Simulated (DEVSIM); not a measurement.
System: abrupt In0.49Ga0.51P p-n junction, at 350 K.

Layer 1 from the left is In0.49Ga0.51P, thickness (μm) 79.0, Na (cm⁻³) 1.2e15, τn (s) 6e-8, τp (s) 6e-8. Layer 2 from the left is In0.49Ga0.51P, thickness (μm) 4.80, Nd (cm⁻³) 1.2e15, τn (s) 6e-8, τp (s) 6e-8.

Left contact: ohmic. Right contact: ohmic. Voltage is applied to the left contact. Recombination: SRH at mid-gap. Mobility is μmin + (μ − μmin)/(1 + (N/Nref)^α).

This is a model device: material constants are rounded textbook-type values typed into the input, and sizes, dopings and lifetimes were drawn at random. Values at 300 K; Nc and Nv go as T^1.5, mobilities as T to minus their exponent, the gap by Varshni's rule with the affinity fixed.

In0.49Ga0.51P: gap (eV) 1.89, affinity (eV) 4, permittivity 11.8, Nc (cm⁻³) 9e17, Nv (cm⁻³) 1.3e19, μn (cm²/Vs) 1500, μp (cm²/Vs) 80, μn,min 400, μp,min 15, Nref,n 2e16, Nref,p 1.5e17, αn 0.7, αp 0.8, T exponent of μn 1.66, T exponent of μp 2, Varshni α (eV/K) 0.0005, Varshni β (K) 250.

DEVSIM, 1D drift-diffusion, Boltzmann statistics, complete ionisation; no tunnelling, impact ionisation, image-force lowering or self-heating.

**Question.** What does the simulation give for the largest field in the device at zero bias, the potential step across the device at zero bias?

**Answer.** largest field in the device at zero bias 16000 V/cm; potential step across the device at zero bias 1.376 V.
